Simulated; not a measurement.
We consider GeTe (model structure, started from the rocksalt type, Fm-3m, No. 225, 2 atoms in the cell), described by PBEsol (plane waves, PAW).

Settings: plane-wave cutoff 500 eV, 12×12×12 k mesh, Fermi–Dirac smearing 0.05 eV, scalar-relativistic PAW data made under PBE.

Cell (relaxed at this level):

```cif
data_GeTe
_chemical_formula_sum 'Te1 Ge1'
_space_group_name_H-M_alt 'P 1'
_space_group_IT_number 1
_cell_length_a 4.17374
_cell_length_b 4.17374
_cell_length_c 4.17374
_cell_angle_alpha 60.000
_cell_angle_beta 60.000
_cell_angle_gamma 60.000
loop_
_space_group_symop_operation_xyz
  'x, y, z'
loop_
_atom_site_label
_atom_site_type_symbol
_atom_site_fract_x
_atom_site_fract_y
_atom_site_fract_z
_atom_site_occupancy
Te1 Te 0.00000 0.00000 0.00000 1
Ge1 Ge 0.50000 0.50000 0.50000 1
```

Question: Estimate the band gap that the calculation returns.

Answer: 
- band gap = 0.19 eV (on the SCF k mesh)

Note: the relaxation could raise the start's symmetry but not lower it, so the cell can be a saddle point.

Spin–orbit coupling is not included; with these elements it can move the gap by several tenths of an eV or more.

Computed values are for the static lattice.

A model structure was made by putting elements into a prototype or built by hand; it is no filed structure, need not be a known phase, and can be a saddle point held by its symmetry.
